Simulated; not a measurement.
Base system: Cu3Au in the Cu3Au type structure (space group Pm-3m, No. 221; a = 3.7346 Å; relaxed with 0.1 eV smearing). Axes: x, y, z lie along the cube axes.

All numbers come from r2SCAN, without spin-orbit coupling.

One thing is altered: compressive biaxial strain of 0.22 % in the plane normal to [001], as in epitaxy on a mismatched substrate; the out-of-plane cell vector and the atoms relax.

Problem. What does the calculation give for the out-of-plane strain after the change?

Solution. The out-of-plane strain comes out as +0.30 %.

Problem. What does the calculation give for the in-plane stress after the change?

Solution. The mean in-plane stress (compression positive) comes out as +0.3 GPa.

Problem. What does the calculation give for the energy relative to the base after the change?

Solution. The energy hardly moves.

Whether these cells are dynamically stable was not tested. All final runs are without spin polarisation.
